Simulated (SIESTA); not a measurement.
# Several settings converged on a (001) slab of Tl2Pd (cut from a parent of space group no. 15; 6 atoms in the cell)

```
CELL_PARAMETERS angstrom
      5.58512     0.00000     0.00000
     -4.12285     5.39030     0.00000
      0.00000     0.00000    16.96089
ATOMIC_POSITIONS crystal
  Pd 0.67882 0.83861 0.56542
  Pd 0.10086 0.05123 0.43458
  Tl 0.08151 0.70685 0.54355
  Tl 0.69817 0.18299 0.45644
  Tl 0.27613 0.30416 0.58729
  Tl 0.50355 0.58568 0.41271
```

Base method: GGA PBEsol, numerical atomic orbitals DZP, PseudoDojo PBEsol standard norm-conserving potentials (rewritten from UPF to PSML) (SIESTA).

Base settings: XC.functional = GGA; XC.authors = PBEsol; potentials = PseudoDojo PBEsol standard; PAO.BasisSize = DZP; PAO.EnergyShift = 0.01 Ry; MeshCutoff = 350 Ry; kgrid.MonkhorstPack = 4 3 1; OccupationFunction = FD; ElectronicTemperature = 100 meV; MaxSCFIterations = 150.

Core times come from one kind of shared machine, to one figure; runs under 30 s give none. They scatter by more than a factor of two, so a coarser setting can seem dearer than a finer one; the times show no trend of cost within a ladder.

**The vacuum**

The mesh stays at the base's, so the ladder's end is converged at best in this setting alone.

Only quantities that move along the ladder and can be compared are tabulated; forces are left out, as grid noise moves with the cell. There is one k-point along the slab's normal throughout, so the rows at the smallest vacuums, where neighbouring slabs interact, also carry an error of k-point sampling.

| vacuum between outermost atoms (Å) | free energy less the last step's (meV/atom) | core time / last (rough) |
|---|---|---|
| 3.0 | -29.72 | 0.5 |
| 4.0 | -33.99 | 0.4 |
| 5.0 | -10.40 | 0.4 |
| 6.0 | -1.77 | – |
| 7.0 | -0.16 | 0.4 |
| 8.0 | -0.04 | 0.5 |
| 10.0 | 0.01 | – |
| 12.0 | 0.03 | 0.4 |
| 14.0 | -0.03 | 0.3 |
| 17.0 | 0.02 | 0.4 |
| 20.0 | 0.02 | 0.4 |
| 25.0 | -0.05 | 0.5 |
| 30.0 | 0.00 | 1 |

Smallest vacuum between outermost atoms (Å) that holds the free energy within 2 meV/atom of the last step, with all finer ones: 6.0; the step before is off by 10 meV/atom.

**The k-point mesh**

Only quantities that move along the ladder and can be compared are tabulated.

| kgrid.MonkhorstPack | free energy less the last step's (meV/atom) | largest difference of a force vector from the last step's (eV/Å) | core time / last (rough) |
|---|---|---|---|
| 2 1 1 | -49.50 | 0.479 | 0.5 |
| 2 2 1 | -17.87 | 0.600 | – |
| 3 2 1 | -37.32 | 0.211 | – |
| 3 3 1 | -8.74 | 0.215 | 0.5 |
| 4 3 1 | -4.16 | 0.114 | 0.8 |
| 4 4 1 | -5.98 | 0.094 | – |
| 5 4 1 | -3.32 | 0.049 | 0.5 |
| 6 5 1 | 1.51 | 0.046 | – |
| 8 6 1 | -0.96 | 0.014 | 0.3 |
| 9 7 1 | -0.67 | 0.006 | 0.3 |
| 10 9 1 | -0.20 | 0.008 | 0.3 |
| 12 10 1 | -0.08 | 0.004 | 0.4 |
| 14 12 1 | 0.02 | 0.001 | 0.4 |
| 16 14 1 | 0.01 | 0.001 | 0.4 |
| 19 16 1 | 0.00 | 0.000 | 1 |

Coarsest kgrid.MonkhorstPack that holds the forces within 0.01 eV/Å of the last step, with all finer ones: 9 7 1; the step before is off by 0.014 eV/Å.

Coarsest kgrid.MonkhorstPack that holds the free energy within 5 meV/atom of the last step, with all finer ones: 5 4 1; the step before is off by 6.0 meV/atom.

**The cutoff of the real-space grid**

The mesh stays at the base's, so the ladder's end is converged at best in this setting alone.

Only quantities that move along the ladder and can be compared are tabulated.

```csv
MeshCutoff,free energy less the last step's (meV/atom),core time / last (rough)
175 Ry (182 Ry used),-5.33,–
210 Ry (224 Ry used),-3.54,–
245 Ry (252 Ry used),-2.01,–
350 Ry (357 Ry used),-0.89,0.4
420 Ry (465 Ry used),-0.34,0.3
525 Ry (588 Ry used),-0.16,0.4
700 Ry (825 Ry used),0.00,1
```

Coarsest MeshCutoff that holds the free energy within 1 meV/atom of the last step, with all finer ones: 350 Ry (357 Ry used); the step before is off by 2.0 meV/atom.

On the base run: the starting cell comes from a database of computed structures (which also holds hypothetical and non-ambient phases and stackings), without a prior relaxation at this level. The slab is cut from that crystal, and its faces are unrelaxed. Its lattice was rescaled by up to half a per cent. Spin polarisation is off. Values carry the incompleteness of an atom-centred basis.

Left out of this page: 1 run of the series outside the window shown, repeating another row's setting, or not comparable.
